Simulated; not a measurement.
Point defects in Pb

Base system: a 12-atom supercell of Pb in the fcc (Cu type) structure (space group Fm-3m, No. 225; a = 4.9909 Å) at its relaxed geometry.

One neutral defect a cell, atoms relaxed at fixed cell.

The values are results of r2SCAN, spin-orbit coupling left out, not measurements.

| change | pressure | largest displacement of a host atom from its site in the perfect cell |
|---|---|---|
| perfect supercell | 0.1 GPa | – |
| Pd on a Pb site (arrangement B) | -0.7 GPa | 1.23 Å |
| Ge on a Pb site | -0.6 GPa | 0.43 Å |
| Pd on a Pb site, symmetric start (arrangement A) | -2.2 GPa | 0.28 Å |

The cell is small, so the values are those of an ordered compound at a high defect concentration; dilute-limit values will differ. Defects with a symmetric start kept the site's symmetry and may sit on a saddle; the others started slightly shaken. The final runs are not spin-polarised.
